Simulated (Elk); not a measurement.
Worked example: self-consistent single point of Te2Mo (P1, 3 atoms in the cell) in Elk.

Computed with LDA (PW92), all-electron FP-LAPW, Elk's shipped species files, default APW+lo basis (Elk).

The change in words: atoms moved at random. Reference geometry:
```yaml
crystal:
  lattice:
    - [3.51715, 0.00000, 0.00000]
    - [-1.75858, 3.04594, 0.00000]
    - [0.00000, 0.00000, 17.31202]
  atoms:
    - { symbol: Te, position: [0.33333, 0.66667, 0.89786] }
    - { symbol: Te, position: [0.33333, 0.66667, 0.10214] }
    - { symbol: Mo, position: [0.00000, 0.00000, 0.00000] }
```

Reference input (self-consistent single point, DFT, LDA (PW92), all-electron FP-LAPW, Elk's shipped species files, default APW+lo basis): xctype = 3; rgkmax = 7; stype = 0; swidth = 0.0001 Ha; ngridk = 6 6 1. This run's input differs from it in these lines:

```diff
@@ -30,7 +30,7 @@
   2   : natoms; atposl, bfcmt below
-  0.3333333333  0.6666666667  0.8978600000    0.0 0.0 0.0
-  0.3333333333  0.6666666667  0.1021400000    0.0 0.0 0.0
+  0.3271980000  0.6635690000  0.8995180000    0.0 0.0 0.0
+  0.3466590000  0.6731890000  0.0972720000    0.0 0.0 0.0
   'Mo.in'   : spfname
   1   : natoms; atposl, bfcmt below
-  0.0000000000  0.0000000000  0.0000000000    0.0 0.0 0.0
+  -0.0071910000  -0.0034240000  0.0032100000    0.0 0.0 0.0
```

Output (repeated stretches shortened):

```
│ Self-consistent loop started │
│ Loop number : 1 │
 total energy                :     -17632.1848636
│ Loop number : 2 │
 total energy                :     -17632.3609372
RMS change in Kohn-Sham potential (target) :   0.1026033307     (  0.1000000000E-05)
Absolute change in total energy (target)   :   0.1760736036     (  0.1000000000E-03)
│ Loop number : 3 │
 total energy                :     -17631.7110510
RMS change in Kohn-Sham potential (target) :   0.9373262052E-01 (  0.1000000000E-05)
Absolute change in total energy (target)   :   0.6058677586     (  0.1000000000E-03)
│ Loop number : 4 │
   [... lines left out ...]
Absolute change in total energy (target)   :   0.2021298751E-03 (  0.1000000000E-03)
│ Loop number : 17 │
 total energy                :     -17628.0222628
RMS change in Kohn-Sham potential (target) :   0.1565019135E-06 (  0.1000000000E-05)
Absolute change in total energy (target)   :   0.1248773769E-03 (  0.1000000000E-03)
│ Loop number : 18 │
 total energy                :     -17628.0222463
RMS change in Kohn-Sham potential (target) :   0.1185956865E-06 (  0.1000000000E-05)
Absolute change in total energy (target)   :   0.1467682523E-04 (  0.1000000000E-03)
Convergence targets achieved

│ Loop number : 19 │

Energies :
 Fermi                       :    -0.905678020329E-02
 total energy                :     -17628.0222600

Density of states at Fermi energy :   0.8798149477E-05
 (states/Hartree/unit cell)

Estimated indirect band gap :   0.3828980165E-01
 from k-point     15 to k-point     29
Estimated direct band gap   :   0.3828980165E-01
 at k-point     29

Charges :
 core                        :    100.0000000
 valence                     :    46.00000000
 interstitial                :    7.162788849
 muffin-tins (core leakage)
  species :    1 (Te)
   atom    1                 :    49.39722273     (  0.1335999742E-02)
   atom    2                 :    49.48518774     (  0.1348427506E-02)
  species :    2 (Mo)
   atom    1                 :    39.95480069     (  0.1684410222E-05)
 total in muffin-tins        :    138.8372112
 total calculated charge     :    145.9973929
 total charge                :    146.0000000
 error                       :   0.2607106303E-02

│ Self-consistent loop stopped │
```

The run converged in 19 iterations. The count includes the last loop, which Elk runs after its targets are met. Against the reference run the gap on the mesh goes from 1.105 to 1.042 eV. Elk also shrank the muffin-tin spheres from 2.52 to 2.39 bohr for the moved atoms, which changes the basis, so part of this shift may not come from the geometry.

The starting cell comes from a database of computed structures (which also holds hypothetical and non-ambient phases and stackings), without a prior relaxation at this level. Its lattice was rescaled by a random factor within 2.5 % of one. For this run, on top of that: atoms moved at random. Spin-orbit coupling is off. Values depend on the basis (sphere radii, cutoffs, local orbitals), which need not be converged.

Cost on one core of a shared machine: roughly 4 min.
